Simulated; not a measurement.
**TiO2 under a change: tensor shear ε_xz = +1.33 %**

Start from TiO₂ in the anatase structure (space group I4_1/amd, No. 141; a = 3.799 Å, c = 9.701 Å). Axes: x, y, z lie along a, b, c of the conventional cell.

Now apply this change: a pure shear with ε_xz = ε_zx = 0.0133, atoms relaxed at fixed cell.

Computed with PBE, no spin-orbit coupling. Settings: 12×12×12 k-points, 0.05 eV Fermi–Dirac smearing.

```csv
quantity,base,changed,shift
volume per atom,11.67 Å³,11.66 Å³,-0.002 Å³
space group,I4_1/amd (No. 141),C2/m (No. 12),–
energy relative to the base (free energy F),0 meV/atom,+1.2 meV/atom,+1.2 meV/atom
"pressure (mean of the normal stresses, compression positive)",0.00 GPa,-0.04 GPa,-0.04 GPa
band gap,2.13 eV,2.13 eV,+0.006 eV
gap character,–,"indirect, L₂–Γ (13 % along) → Γ",–
smallest direct gap,2.43 eV,2.43 eV,0.00 eV
largest internal atomic displacement,–,0.038 Å,–
"stress (xx, yy, zz, yz, xz, xy; compression positive)",–,"(0.04, -0.19, 0.02, 0.00, -1.28, 0.00) GPa",–
```

The cells carry an imposed strain or load. No phonon test of stability was made. All final runs are without spin polarisation. k-point labels follow each cell's own Brillouin zone.
